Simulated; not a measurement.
Input:

Host crystal: alpha quartz, with a band gap (PBE, scalar-relativistic without spin-orbit coupling).

End structure of CO on the (0001) surface of alpha quartz (every outer O closed by H; a constructed slab, bottom: O), one in a cell of 22 Å², started at the site 'top H #2':

```yaml
crystal:
  lattice:
    - [5.02113, 0.00000, 0.00000]
    - [-2.51056, 4.34842, 0.00000]
    - [0.00000, 0.00000, 30.50000]
  atoms:
    - { symbol: O, position: [0.61978, 0.80781, 0.34787] }
    - { symbol: O, position: [0.35598, 0.17901, 0.35243] }
    - { symbol: Si, position: [0.46640, 0.49762, 0.37938] }
    - { symbol: O, position: [0.14321, 0.45364, 0.39834] }
    - { symbol: O, position: [0.70545, 0.56648, 0.41985] }
    - { symbol: Si, position: [0.98202, 0.52325, 0.43960] }
    - { symbol: O, position: [0.23799, 0.83134, 0.46449] }
    - { symbol: O, position: [0.83354, 0.24073, 0.47464] }
    - { symbol: Si, position: [0.51875, 0.99524, 0.49938] }
    - { symbol: O, position: [0.59642, 0.74980, 0.52255] }
    - { symbol: O, position: [0.40976, 0.15878, 0.53568] }
    - { symbol: Si, position: [0.46267, 0.47329, 0.55854] }
    - { symbol: O, position: [0.14283, 0.43429, 0.57751] }
    - { symbol: O, position: [0.69722, 0.55324, 0.59949] }
    - { symbol: Si, position: [0.97678, 0.50859, 0.61795] }
    - { symbol: O, position: [0.18845, 0.83123, 0.64389] }
    - { symbol: O, position: [0.82364, 0.19983, 0.64985] }
    - { symbol: H, position: [0.84452, 0.91680, 0.34590] }
    - { symbol: H, position: [0.47675, 0.07390, 0.34935] }
    - { symbol: H, position: [0.41366, 0.93018, 0.64727] }
    - { symbol: H, position: [0.93248, 0.08340, 0.64971] }
    - { symbol: C, position: [0.50082, 0.49941, 0.71046] }
    - { symbol: O, position: [0.43953, 0.37816, 0.74339] }
```

Slab: 23 atoms, 9.4 Å thick at the start with caps and adatoms under the adsorbate (thin: gaps and levels are the slab's own); k 5x5x1, smearing 0.01 eV, dipole-corrected; 10 atoms held, the rest relaxed; no symmetry held; no spin, no spin-orbit, no U. At the end no host atom lies within bonding distance. In D3-corrected PBE it is, or lies within 0.03 eV of, the lowest of the starts that converged.

A negative adsorption energy means that the adsorbate is more stable on the surface than in its reference.

Q: Predict the change of the step from the bottom to the top vacuum level, against the clean slab from the program with PBE with D3(BJ) dispersion.

A: -0.22 eV

Q: Give the adsorption energy against CO(g) at the level PBE with D3(BJ) dispersion.

A: -176 meV

Q: What is the computed highest filled level below the top vacuum level (PBE with D3(BJ) dispersion)?

A: 7.74 eV

Q: What is the computed gap of the slab on its k-mesh (PBE with D3(BJ) dispersion)?

A: 5.41 eV
